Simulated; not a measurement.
The parent structure is Na in the bcc (W type) structure (space group Im-3m, No. 229; relaxed with 0.1 eV smearing).

```yaml
crystal:
  lattice:
    - [-2.09963, 2.09963, 2.09963]
    - [2.09963, -2.09963, 2.09963]
    - [2.09963, 2.09963, -2.09963]
  atoms:
    - { symbol: Na, position: [0.00000, 0.00000, 0.00000] }
```

Cartesian axes are those of the cell as printed.

The values are results of PBE, scalar-relativistic without spin-orbit coupling, not measurements.

For the base:

| Quantity | Result |
|---|---|
| Shortest interatomic distance | 3.637 Å |

Perturbation: tensor shear ε_xy = +0.29 % (engineering shear γ = 0.0058), atoms relaxed at fixed cell.

Task: What does the calculation give for the stress, shortest interatomic distance and energy relative to the base after the change?

Result: The stress (xx, yy, zz, yz, xz, xy; compression positive) is (0.0, 0.0, 0.0, 0.0, 0.0, 0.0) GPa; the shortest interatomic distance drops by 0.007 Å, from 3.637 Å to 3.630 Å; the energy stays essentially unchanged.

The cells carry an imposed strain or load. Whether these cells are dynamically stable was not tested.
